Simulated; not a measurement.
## InAs: uniaxial strain ε_zz = +0.50 %

Take InAs in the zinc blende structure (space group F-43m, No. 216; a = 6.026 Å) as the base. Axes: x, y, z lie along the cube axes.

Perturbation: uniaxial strain ε_zz = +0.50 %, all other strain components held at zero; the atoms relax in the strained cell.

Computed with LDA, no SOC. Γ-centred 10×10×10 mesh, Fermi–Dirac width 0.05 eV.

| quantity | base | changed | shift |
|---|---|---|---|
| volume per atom | 27.35 Å³ | 27.49 Å³ | +0.14 Å³ |
| space group | F-43m (No. 216) | I-4m2 (No. 119) | – |
| energy relative to the base (free energy F) | 0 meV/atom | +0.2 meV/atom | +0.2 meV/atom |
| pressure (mean of the normal stresses, compression positive) | 0.0 GPa | -0.3 GPa | -0.3 GPa |
| band gap | zero | zero | – |
| stress (xx, yy, zz, yz, xz, xy; compression positive) (rough) | – | (-0.2, -0.2, -0.4, 0.0, 0.0, 0.0) GPa | – |

A case with no gap was solved on a k-mesh chosen for an insulator, which is coarse for it. The stresses and the small strain energy were not checked on a denser mesh and are rough. Whether these cells are dynamically stable was not tested. The final runs are not spin-polarised. Real InAs is a semiconductor with a small gap; the zero gap here is a failure of LDA.
